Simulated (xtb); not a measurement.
xtb 6.7.1, GFN1-xTB: Ta(NtBu)(NMe2)2(NEt2) (CC[N](CC)[Ta](=[N]C(C)(C)C)([N](C)C)[N](C)C), 48 atoms. The geometry is a generated start, not checked to be a minimum at this level.

```yaml
method: GFN1-xTB
"--acc": 1 (default)
"--etemp (K)": 300 (default)
detailed input (--input): "none: ANC optimiser, Lindh (1995) Hessian, microcycle=20, maxdispl=1.0, hlow=0.01 (default)"
basis_functions: 136
valence_electrons: 104
```

Charge 0 and multiplicity 1 are set for this test and not shown to be the ground state.

The structure is relaxed from this start with --opt LEVEL for the levels crude, sloppy, loose, lax, normal, tight, vtight, extreme, once each. Up to the end of the extreme run atoms move by at most 1.2 Å along an axis.

### Question
Which level is enough to come within 5 meV of the tightest end point?

### Answer
tight: 80 cycles against 122, ending 0.59 meV above.

```tsv
level	cycles	energy above the extreme run (meV)	gradient norm (eV/Å)
crude	4	34	0.22
sloppy	9	15	0.097
loose	9	15	0.097
lax	11	13	0.088
normal	17	11	0.030
tight	80	0.59	0.0039
vtight	94	0.25	0.0028
extreme	122	—	0.0013
```
